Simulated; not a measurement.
A structure of ZnS (wurtzite start, 64-atom cell) (held in this type by symmetry, stable or not) off equilibrium:

```yaml
crystal:
  lattice:
    - [7.70000, 0.00000, 0.00000]
    - [0.00000, 13.33679, 0.00000]
    - [0.00000, 0.00000, 12.64000]
  atoms:
    - { symbol: Zn, position: [0.00000, 0.16667, 0.00000] }
    - { symbol: Zn, position: [0.00000, 0.16667, 0.50000] }
    - { symbol: Zn, position: [0.50000, 0.16667, 0.00000] }
    - { symbol: Zn, position: [0.50000, 0.16667, 0.50000] }
    - { symbol: Zn, position: [0.25000, 0.41667, 0.00000] }
    - { symbol: Zn, position: [0.25000, 0.41667, 0.50000] }
    - { symbol: Zn, position: [0.00000, 0.66667, 0.00000] }
    - { symbol: Zn, position: [0.00000, 0.66667, 0.50000] }
    - { symbol: Zn, position: [0.75000, 0.41667, 0.00000] }
    - { symbol: Zn, position: [0.75000, 0.41667, 0.50000] }
    - { symbol: Zn, position: [0.50000, 0.66667, 0.00000] }
    - { symbol: Zn, position: [0.50000, 0.66667, 0.50000] }
    - { symbol: Zn, position: [0.25000, 0.91667, 0.00000] }
    - { symbol: Zn, position: [0.25000, 0.91667, 0.50000] }
    - { symbol: Zn, position: [0.75000, 0.91667, 0.00000] }
    - { symbol: Zn, position: [0.75000, 0.91667, 0.50000] }
    - { symbol: Zn, position: [0.25000, 0.08333, 0.25000] }
    - { symbol: Zn, position: [0.25000, 0.08333, 0.75000] }
    - { symbol: Zn, position: [0.75000, 0.08333, 0.25000] }
    - { symbol: Zn, position: [0.75000, 0.08333, 0.75000] }
    - { symbol: Zn, position: [0.50000, 0.33333, 0.25000] }
    - { symbol: Zn, position: [0.50000, 0.33333, 0.75000] }
    - { symbol: Zn, position: [0.25000, 0.58333, 0.25000] }
    - { symbol: Zn, position: [0.25000, 0.58333, 0.75000] }
    - { symbol: Zn, position: [0.00000, 0.33333, 0.25000] }
    - { symbol: Zn, position: [0.00000, 0.33333, 0.75000] }
    - { symbol: Zn, position: [0.75000, 0.58333, 0.25000] }
    - { symbol: Zn, position: [0.75000, 0.58333, 0.75000] }
    - { symbol: Zn, position: [0.50000, 0.83333, 0.25000] }
    - { symbol: Zn, position: [0.50000, 0.83333, 0.75000] }
    - { symbol: Zn, position: [0.00000, 0.83333, 0.25000] }
    - { symbol: Zn, position: [0.00000, 0.83333, 0.75000] }
    - { symbol: S, position: [0.00000, 0.16667, 0.18800] }
    - { symbol: S, position: [0.00000, 0.16667, 0.68800] }
    - { symbol: S, position: [0.50000, 0.16667, 0.18800] }
    - { symbol: S, position: [0.50000, 0.16667, 0.68800] }
    - { symbol: S, position: [0.25000, 0.41667, 0.18800] }
    - { symbol: S, position: [0.25000, 0.41667, 0.68800] }
    - { symbol: S, position: [0.00000, 0.66667, 0.18800] }
    - { symbol: S, position: [0.00000, 0.66667, 0.68800] }
    - { symbol: S, position: [0.75000, 0.41667, 0.18800] }
    - { symbol: S, position: [0.75000, 0.41667, 0.68800] }
    - { symbol: S, position: [0.50000, 0.66667, 0.18800] }
    - { symbol: S, position: [0.50000, 0.66667, 0.68800] }
    - { symbol: S, position: [0.25000, 0.91667, 0.18800] }
    - { symbol: S, position: [0.25000, 0.91667, 0.68800] }
    - { symbol: S, position: [0.75000, 0.91667, 0.18800] }
    - { symbol: S, position: [0.75000, 0.91667, 0.68800] }
    - { symbol: S, position: [0.25000, 0.08333, 0.43800] }
    - { symbol: S, position: [0.25000, 0.08333, 0.93800] }
    - { symbol: S, position: [0.75000, 0.08333, 0.43800] }
    - { symbol: S, position: [0.75000, 0.08333, 0.93800] }
    - { symbol: S, position: [0.50000, 0.33333, 0.43800] }
    - { symbol: S, position: [0.50000, 0.33333, 0.93800] }
    - { symbol: S, position: [0.25000, 0.58333, 0.43800] }
    - { symbol: S, position: [0.25000, 0.58333, 0.93800] }
    - { symbol: S, position: [0.00000, 0.33333, 0.43800] }
    - { symbol: S, position: [0.00000, 0.33333, 0.93800] }
    - { symbol: S, position: [0.75000, 0.58333, 0.43800] }
    - { symbol: S, position: [0.75000, 0.58333, 0.93800] }
    - { symbol: S, position: [0.50000, 0.83333, 0.43800] }
    - { symbol: S, position: [0.50000, 0.83333, 0.93800] }
    - { symbol: S, position: [0.00000, 0.83333, 0.43800] }
    - { symbol: S, position: [0.00000, 0.83333, 0.93800] }
```

All values below come from PBE (plane waves to 420 eV, PAW). Spin–orbit coupling is left out. Its k-point mesh 3×2×2, Fermi–Dirac width 0.01 eV.

Question: What forces act on the atoms (eV/Å, in the order given), and what is the pressure?

Answer: 
```csv
atom,Fx,Fy,Fz
Zn1,0.000,0.001,0.052
Zn2,0.000,0.001,0.052
Zn3,0.000,0.001,0.052
Zn4,0.000,0.001,0.052
Zn5,0.000,0.001,0.052
Zn6,0.000,0.001,0.052
Zn7,0.000,0.001,0.052
Zn8,0.000,0.001,0.052
Zn9,0.000,0.001,0.052
Zn10,0.000,0.001,0.052
Zn11,0.000,0.001,0.052
Zn12,0.000,0.001,0.052
Zn13,0.000,0.001,0.052
Zn14,0.000,0.001,0.052
Zn15,0.000,0.001,0.052
Zn16,0.000,0.001,0.052
Zn17,0.000,-0.001,0.052
Zn18,0.000,-0.001,0.052
Zn19,0.000,-0.001,0.052
Zn20,0.000,-0.001,0.052
Zn21,0.000,-0.001,0.052
Zn22,0.000,-0.001,0.052
Zn23,0.000,-0.001,0.052
Zn24,0.000,-0.001,0.052
Zn25,0.000,-0.001,0.052
Zn26,0.000,-0.001,0.052
Zn27,0.000,-0.001,0.052
Zn28,0.000,-0.001,0.052
Zn29,0.000,-0.001,0.052
Zn30,0.000,-0.001,0.052
Zn31,0.000,-0.001,0.052
Zn32,0.000,-0.001,0.052
S33,0.000,0.000,-0.052
S34,0.000,0.000,-0.052
S35,0.000,0.000,-0.052
S36,0.000,0.000,-0.052
S37,0.000,0.000,-0.052
S38,0.000,0.000,-0.052
S39,0.000,0.000,-0.052
S40,0.000,0.000,-0.052
S41,0.000,0.000,-0.052
S42,0.000,0.000,-0.052
S43,0.000,0.000,-0.052
S44,0.000,0.000,-0.052
S45,0.000,0.000,-0.052
S46,0.000,0.000,-0.052
S47,0.000,0.000,-0.052
S48,0.000,0.000,-0.052
S49,0.000,0.000,-0.052
S50,0.000,0.000,-0.052
S51,0.000,0.000,-0.052
S52,0.000,0.000,-0.052
S53,0.000,0.000,-0.052
S54,0.000,0.000,-0.052
S55,0.000,0.000,-0.052
S56,0.000,0.000,-0.052
S57,0.000,0.000,-0.052
S58,0.000,0.000,-0.052
S59,0.000,0.000,-0.052
S60,0.000,0.000,-0.052
S61,0.000,0.000,-0.052
S62,0.000,0.000,-0.052
S63,0.000,0.000,-0.052
S64,0.000,0.000,-0.052
```

Pressure: -0.32 GPa.
